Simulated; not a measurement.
Consider BeTe in the zinc blende structure (space group F-43m, No. 216; a = 5.6635 Å). Axes: x, y, z lie along the cube axes.

Calculations: PBE, scalar-relativistic without spin-orbit coupling.

Modification: uniaxial strain ε_zz = +2.50 %, all other strain components held at zero, atoms relaxed at fixed cell.

Problem. Predict the stress tensor and what it implies for the stiffness.

Solution. Stress of the strained cell less that of the base (GPa, compression positive):
```
  -0.82    0.00    0.00
   0.00   -0.82    0.00
   0.00    0.00   -2.34
```

Then −Δσ_ii/ε with ε = 0.0250 gives secant stiffness values (nonlinear terms included at this strain): C33 ≈ 94 GPa, C13 ≈ 33 GPa and C23 ≈ 33 GPa.

As a check, the harmonic strain energy −½ V₀ Δσ:ε is 4.1 meV/atom; the computed energy rise is 4.2 meV/atom.

Stability against distortions was not tested.
